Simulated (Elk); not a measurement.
**Input and output of a self-consistent single point for KCl (I4mm, 2 atoms in the cell) (Elk)**

Computed with PBE, all-electron FP-LAPW, Elk's shipped species files, LAPW+lo basis (Elk).

This input was run:

```
tasks
  0

xctype
  20

rgkmax
  8.0

gmaxvr
  16.0

nxoapwlo
  1

stype
  3

swidth
  0.000734986

avec
    0.0000000000    5.9253590960    5.9253590960
    5.9253590960    0.0000000000    5.9253590960
    5.9253590960    5.9253590960    0.0000000000

sppath
  'species/'

atoms
  2   : nspecies
  'K.in'   : spfname
  1   : natoms; atposl, bfcmt below
  0.0079730000  0.0079730000  -0.0079730000    0.0 0.0 0.0
  'Cl.in'   : spfname
  1   : natoms; atposl, bfcmt below
  0.5000000000  0.5000000000  0.5000000000    0.0 0.0 0.0

ngridk
  3 3 3
```

Log, with long lists cut:

```
│ Elk code version 10.2.4 │

All units are atomic (Hartree, Bohr, etc.)

│ Ground-state run starting from atomic densities │

Lattice vectors :
   0.000000000       5.925359096       5.925359096
   5.925359096       0.000000000       5.925359096
   5.925359096       5.925359096       0.000000000

Unit cell volume      :    416.0772986
Brillouin zone volume :   0.5961637760

Muffin-tin inner radius fraction :   0.1000000000E-01

Nuclei treated as point charges

Species :    1 (K)
 parameters loaded from : K.in
 name : potassium
 nuclear charge    :   -19.00000000
 electronic charge :    19.00000000
 atomic mass :    71271.84084
 muffin-tin radius :    2.400000000
 number of radial points in muffin-tin :    497
 atomic positions (lattice), magnetic fields (Cartesian) :
   1 :   0.00000000  0.00000000  0.00000000    0.00000000  0.00000000  0.00000000

Species :    2 (Cl)
 parameters loaded from : Cl.in
 name : chlorine
 nuclear charge    :   -17.00000000
 electronic charge :    17.00000000
 atomic mass :    64626.86545
 muffin-tin radius :    2.200000000
 number of radial points in muffin-tin :    397
 atomic positions (lattice), magnetic fields (Cartesian) :
   1 :   0.49202700  0.49202700  0.50797300    0.00000000  0.00000000  0.00000000

Total number of atoms per unit cell :    2

Spin treatment :
 spin-unpolarised

Number of Bravais lattice symmetries :   48
Number of crystal symmetries         :    8
Crystal has no inversion symmetry
Complex Hermitian eigensolver will be used

k-point grid :      3     3     3
k-point offset :    0.000000000       0.000000000       0.000000000
k-point set is reduced with full crystal symmetry group
Total number of k-points :        9

Muffin-tin radius times maximum |G+k| :    8.000000000
 using average radius
Maximum |G+k| for APW functions       :    3.478260870
Maximum (1/2)|G+k|²                   :    6.049149338
Maximum |G| for potential and density :    16.00000000
 potential will be trimmed for |G| > 2 gkmax
Constant for pseudocharge density :   10
Radial integration step length :    4

G-vector grid sizes :     45    45    45
Number of G-vectors :    28763

Maximum angular momentum used for
 APW functions                      :    8
 outer part of muffin-tin           :    6
 inner part of muffin-tin           :    1

Total nuclear charge    :   -36.00000000
Total core charge       :    20.00000000
Total valence charge    :    16.00000000
Total excess charge     :    0.000000000
Total electronic charge :    36.00000000

Effective Wigner radius, rₛ :    1.402579984

Number of empty states         :    8
Total number of valence states :   16
Total number of core states    :   20

Total number of local-orbitals :   13

Exchange-correlation functional :     20     0     0
 Perdew-Burke-Ernzerhof, Phys. Rev. Lett. 77, 3865 (1996)
 gradient requirement :    1
 generalised gradient approximation (GGA)

Smearing type :    3
 Fermi-Dirac
Smearing width :   0.7349860000E-03
Effective electronic temperature (K) :    232.0902224

Mixing type :    3
 Broyden mixing, J. Phys. A: Math. Gen. 17, L317 (1984)

Kohn-Sham potential initialised from atomic data

│ Self-consistent loop started │
│ Loop number : 1 │
 total energy                :     -1068.67470004
│ Loop number : 2 │
 total energy                :     -1068.61725356
RMS change in Kohn-Sham potential (target) :   0.4135947141     (  0.1000000000E-05)
Absolute change in total energy (target)   :   0.5744648322E-01 (  0.1000000000E-03)
│ Loop number : 3 │
 total energy                :     -1067.69514028
RMS change in Kohn-Sham potential (target) :   0.3354166190     (  0.1000000000E-05)
Absolute change in total energy (target)   :   0.9364748977     (  0.1000000000E-03)
│ Loop number : 4 │
 total energy                :     -1065.78920972
RMS change in Kohn-Sham potential (target) :   0.1685393992     (  0.1000000000E-05)
Absolute change in total energy (target)   :    2.140049289     (  0.1000000000E-03)
│ Loop number : 5 │
 total energy                :     -1064.51676134
RMS change in Kohn-Sham potential (target) :   0.5718913388E-01 (  0.1000000000E-05)
Absolute change in total energy (target)   :    1.807460703     (  0.1000000000E-03)
│ Loop number : 6 │
 total energy                :     -1064.03292599
RMS change in Kohn-Sham potential (target) :   0.1472567160E-01 (  0.1000000000E-05)
Absolute change in total energy (target)   :   0.9357005226     (  0.1000000000E-03)
│ Loop number : 7 │
 total energy                :     -1063.86525121
RMS change in Kohn-Sham potential (target) :   0.8174475936E-03 (  0.1000000000E-05)
Absolute change in total energy (target)   :   0.4015999123     (  0.1000000000E-03)
│ Loop number : 8 │
 total energy                :     -1063.86301043
RMS change in Kohn-Sham potential (target) :   0.4497683173E-03 (  0.1000000000E-05)
Absolute change in total energy (target)   :   0.1026407537     (  0.1000000000E-03)
│ Loop number : 9 │
 total energy                :     -1063.85878446
RMS change in Kohn-Sham potential (target) :   0.6776001044E-04 (  0.1000000000E-05)
Absolute change in total energy (target)   :   0.2988616292E-01 (  0.1000000000E-03)
│ Loop number : 10 │
 total energy                :     -1063.85853451
RMS change in Kohn-Sham potential (target) :   0.3154402844E-04 (  0.1000000000E-05)
Absolute change in total energy (target)   :   0.7721494521E-02 (  0.1000000000E-03)
│ Loop number : 11 │
 total energy                :     -1063.85826640
RMS change in Kohn-Sham potential (target) :   0.2408471635E-05 (  0.1000000000E-05)
Absolute change in total energy (target)   :   0.2198483652E-02 (  0.1000000000E-03)
│ Loop number : 12 │
 total energy                :     -1063.85823762
RMS change in Kohn-Sham potential (target) :   0.1354140177E-05 (  0.1000000000E-05)
Absolute change in total energy (target)   :   0.5783987244E-03 (  0.1000000000E-03)
│ Loop number : 13 │
 total energy                :     -1063.85820305
RMS change in Kohn-Sham potential (target) :   0.1451095489E-06 (  0.1000000000E-05)
Absolute change in total energy (target)   :   0.1791677876E-03 (  0.1000000000E-03)
│ Loop number : 14 │
 total energy                :     -1063.85820092
RMS change in Kohn-Sham potential (target) :   0.3793849926E-07 (  0.1000000000E-05)
Absolute change in total energy (target)   :   0.4691726622E-04 (  0.1000000000E-03)
Convergence targets achieved

│ Loop number : 15 │

Energies :
 Fermi                       :    -0.196274587299E-02
 sum of eigenvalues          :     -609.168834300
 electron kinetic            :      1070.13479900
 core electron kinetic       :      1015.99756553
 Coulomb                     :     -2072.21212362
 Coulomb potential           :     -1599.48397973
 nuclear-nuclear             :     -136.645036032
 electron-nuclear            :     -2271.65019544
 Hartree                     :      336.083107855
 Madelung                    :     -1272.47013375
 xc potential                :     -79.8196535733
 exchange                    :     -60.3780971762
 correlation                 :     -1.40277924564
 electron entropic           :    -0.165549256250E-11
 total energy                :     -1063.85820103

Density of states at Fermi energy :   0.1360427350E-06
 (states/Hartree/unit cell)

Estimated indirect band gap :   0.1908394007
 from k-point      1 to k-point      1
Estimated direct band gap   :   0.1908394007
 at k-point      1

Charges :
 core                        :    20.00000000
 valence                     :    16.00000000
 interstitial                :    2.716478574
 muffin-tins (core leakage)
  species :    1 (K)
   atom    1                 :    17.60083888     (  0.1138815300E-06)
  species :    2 (Cl)
   atom    1                 :    15.68268255     (  0.1538972373E-04)
 total in muffin-tins        :    33.28352143
 total calculated charge     :    36.00411685
 total charge                :    36.00000000
 error                       :   0.4116851902E-02

│ Self-consistent loop stopped │
```

The run converged in 15 iterations. The count includes the last loop, which Elk runs after its targets are met.

The starting cell has typed, rounded lattice constants, without a prior relaxation at this level. Its lattice was rescaled by up to half a per cent. One atom was moved a little off its site on purpose. Values depend on the basis (sphere radii, cutoffs, local orbitals), which need not be converged.
